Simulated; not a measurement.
A structure of TiS2 on TaS2 (TaS2 trigonal-prismatic (1H); TiS2 octahedral (1T); facing S atop S, which symmetry holds and which is mostly a maximum against sliding; layers strained to one cell) off equilibrium:

```yaml
crystal:
  lattice:
    - [3.31285, 0.00000, 0.00000]
    - [-1.65642, 2.86901, 0.00000]
    - [0.00000, 0.00000, 27.10000]
  atoms:
    - { symbol: S, position: [0.66667, 0.33333, 0.33210] }
    - { symbol: Ta, position: [0.33333, 0.66667, 0.39004] }
    - { symbol: S, position: [0.66667, 0.33333, 0.44797] }
    - { symbol: S, position: [0.66667, 0.33333, 0.56236] }
    - { symbol: Ti, position: [0.33333, 0.66667, 0.61513] }
    - { symbol: S, position: [0.00000, 0.00000, 0.66790] }
```

Calculation: PBE (plane waves to 420 eV, PAW). Spin–orbit coupling is left out; the runs are not spin-polarised. Its k-point mesh 15×15×1, Fermi–Dirac width 0.05 eV. A dipole correction is on.

Task: What forces act on the atoms (eV/Å, in the order given)?

Result: 
```
atom     Fx     Fy      Fz
----  -----  -----  ------
S1    0.000  0.000  -0.120
Ta2   0.000  0.000   0.150
S3    0.000  0.000  -0.330
S4    0.000  0.000  -0.051
Ti5   0.000  0.000  -0.105
S6    0.000  0.000   0.456
```
